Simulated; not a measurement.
```yaml
crystal:
  lattice:
    - [3.65572, 0.00000, 0.00000]
    - [-1.82786, 3.16595, 0.00000]
    - [0.00000, 0.00000, 71.98183]
  atoms:
    - { symbol: Be, position: [0.00000, 0.00000, 0.00012] }
    - { symbol: Se, position: [0.00000, 0.00000, 0.03140] }
    - { symbol: Be, position: [0.66667, 0.33333, 0.04184] }
    - { symbol: Se, position: [0.66667, 0.33333, 0.07296] }
    - { symbol: Be, position: [0.33333, 0.66667, 0.08337] }
    - { symbol: Se, position: [0.33333, 0.66667, 0.11451] }
    - { symbol: Be, position: [0.00000, 0.00000, 0.12492] }
    - { symbol: Se, position: [0.00000, 0.00000, 0.15606] }
    - { symbol: Be, position: [0.66667, 0.33333, 0.16653] }
    - { symbol: Se, position: [0.66667, 0.33333, 0.19783] }
    - { symbol: Be, position: [0.00000, 0.00000, 0.20834] }
    - { symbol: Se, position: [0.00000, 0.00000, 0.23961] }
    - { symbol: Be, position: [0.66667, 0.33333, 0.25006] }
    - { symbol: Se, position: [0.66667, 0.33333, 0.28118] }
    - { symbol: Be, position: [0.33333, 0.66667, 0.29165] }
    - { symbol: Se, position: [0.33333, 0.66667, 0.32294] }
    - { symbol: Be, position: [0.66667, 0.33333, 0.33346] }
    - { symbol: Se, position: [0.66667, 0.33333, 0.36473] }
    - { symbol: Be, position: [0.33333, 0.66667, 0.37518] }
    - { symbol: Se, position: [0.33333, 0.66667, 0.40630] }
    - { symbol: Be, position: [0.00000, 0.00000, 0.41671] }
    - { symbol: Se, position: [0.00000, 0.00000, 0.44785] }
    - { symbol: Be, position: [0.66667, 0.33333, 0.45825] }
    - { symbol: Se, position: [0.66667, 0.33333, 0.48939] }
    - { symbol: Be, position: [0.33333, 0.66667, 0.49987] }
    - { symbol: Se, position: [0.33333, 0.66667, 0.53116] }
    - { symbol: Be, position: [0.66667, 0.33333, 0.54167] }
    - { symbol: Se, position: [0.66667, 0.33333, 0.57295] }
    - { symbol: Be, position: [0.33333, 0.66667, 0.58339] }
    - { symbol: Se, position: [0.33333, 0.66667, 0.61451] }
    - { symbol: Be, position: [0.00000, 0.00000, 0.62498] }
    - { symbol: Se, position: [0.00000, 0.00000, 0.65628] }
    - { symbol: Be, position: [0.33333, 0.66667, 0.66679] }
    - { symbol: Se, position: [0.33333, 0.66667, 0.69806] }
    - { symbol: Be, position: [0.00000, 0.00000, 0.70851] }
    - { symbol: Se, position: [0.00000, 0.00000, 0.73963] }
    - { symbol: Be, position: [0.66667, 0.33333, 0.75004] }
    - { symbol: Se, position: [0.66667, 0.33333, 0.78118] }
    - { symbol: Be, position: [0.33333, 0.66667, 0.79159] }
    - { symbol: Se, position: [0.33333, 0.66667, 0.82273] }
    - { symbol: Be, position: [0.00000, 0.00000, 0.83320] }
    - { symbol: Se, position: [0.00000, 0.00000, 0.86449] }
    - { symbol: Be, position: [0.33333, 0.66667, 0.87501] }
    - { symbol: Se, position: [0.33333, 0.66667, 0.90628] }
    - { symbol: Be, position: [0.00000, 0.00000, 0.91673] }
    - { symbol: Se, position: [0.00000, 0.00000, 0.94784] }
    - { symbol: Be, position: [0.66667, 0.33333, 0.95832] }
    - { symbol: Se, position: [0.66667, 0.33333, 0.98961] }
```

Computed with PBE (plane waves to 420 eV, PAW). Spin–orbit coupling is left out; PBE gaps are too small against experiment. Its k-point mesh 9×9×1, Fermi–Dirac width 0.01 eV.

### Question
Which polytype is this, and how does it compare with the cubic form?

### Answer
BeSe 24R (hccchhch), stacking ACBACACBCBACBCBABACBABAC, hexagonality 50 %, space group R3m (a stacking that need not occur in nature); +2.8 meV/atom against 3C, layer spacing over a = 0.8204 (ideal 0.8165).
